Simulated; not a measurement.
Band offset of GaAs/MgSe (10-10) on GaAs by the potential line-up, from a (10-10) superlattice of 4 layers of GaAs and 4 of MgSe (both in the wurtzite type), in-plane lattice that of GaAs; the cell holds Ga8As8Mg8Se8 (GaAs and MgSe held in this type, which need not be the stable form). Offsets are the edge of MgSe less that of GaAs.

Methods: PBE (plane waves to 420 eV, PAW); r2SCAN (plane waves to 500 eV, PAW); HSE06 (plane waves to 420 eV, PAW). Geometries and values that name no level are of the first. Spin–orbit coupling is left out; PBE gaps are too small against experiment. Its k-point mesh 8×5×1, Fermi–Dirac width 0.01 eV. HSE06 ran on meshes of its own (5×3×3); its edges and gaps are taken over the mesh and over extra points off it, mostly where PBE has its edges.

```tsv
quantity (eV)	GaAs	MgSe
valence edge over the bulk's mean potential (HSE06)	1.297	-0.006
conduction edge over the same (HSE06)	2.305	3.543
```

In the superlattice the mean electrostatic potential energy in MgSe lies -0.448 eV against that in GaAs (PBE).

Q: Work out the offsets and the type of alignment.

A: Valence: -0.006 − (1.297) + (-0.448) = -1.751 eV. Conduction: 3.543 − (2.305) + (-0.448) = +0.790 eV. The junction is type I (straddling).
